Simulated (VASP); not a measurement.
## YN: energy against volume

YN (rock salt, Fm-3m, 14.750 Å³/atom and stress up to 0.16 GPa in the relaxed cell, cube axes along x, y and z) under an equal strain ε along all three axes. PBE in VASP (plane waves, PAW), 600 eV, 12×12×12 Γ-centred mesh, Gaussian smearing 0.05 eV; ions are relaxed, or left where forces stay under 0.02 eV/Å, within the symmetry of each cell.

Here V stands for volume and E for E less E0.

```csv
volume (Å³/atom),E less E0 (meV/atom),pressure (GPa)
13.8827,28.14,10.78
14.0963,15.58,7.77
14.3121,6.81,4.95
14.5300,1.68,2.31
14.7502,0.00,-0.16
14.9725,1.62,-2.46
15.1971,6.38,-4.61
15.4239,14.13,-6.62
15.6530,24.73,-8.48
16.1179,?,?
```

### Question
Using the third-order Birch-Murnaghan form, a cubic in V^(-2/3), estimate the missing E at V = 16.1179 from the other rows, showing the fit.

### Answer
With u = V^(-2/3) - 0.166, the rows have u = 0.007121, 0.005368, 0.003641, 0.001941, 0.000265, -0.001385, -0.003011, -0.004612, -0.006191. Least squares gives E = 0.043 - 314.57·u + 595634·u² + 373712·u³. Residuals (row less fit): -0.002, 0.004, -0.002, 0.001, -0.001, 0.000, 0.000, 0.003, -0.002; standard error 0.003 (degrees of freedom: 5). Its minimum lies at u = 0.000264, so V0 = (0.166264)^(-3/2) = 14.75. There d²E/du² = 1192000 and d³E/du³ = 2242000, so B0 = (4/9) × 14.75^(-7/3) × 1192000 × 0.160218 = 159 GPa (the last factor turns the table's units into GPa), and B0' = 4 + (2/3) × 0.166264 × (2242000)/1192000 = 4.2. B0' rests on the cubic coefficient alone and has a standard error well below 0.1 from these residuals. At the withheld row, u = -0.009279, so E = 0.043 - 314.57 × (-0.009279) + 595634 × (-0.009279)² + 373712 × (-0.009279)³ = 53.947 meV/atom. The calculation gives 53.91 meV/atom, 0.037 meV/atom below the prediction (0.1 % of the range of E in the table). The row lies outside the fitted rows, so this is an extrapolation. The scatter of the fitted rows lies at the last printed digit.

Other structures, which can take over under pressure, weren't tried. The same form fitted to the pressure column gives B0' = 4.2; series where the two differ by over 0.4 aren't shown. Rows are the converged runs of the series near zero and its far end, less any whose ions stayed unrelaxed beside relaxed ones; series whose fitted rows scatter by over a few per cent of the range, as at a crossing or softening among them, aren't shown in this form.
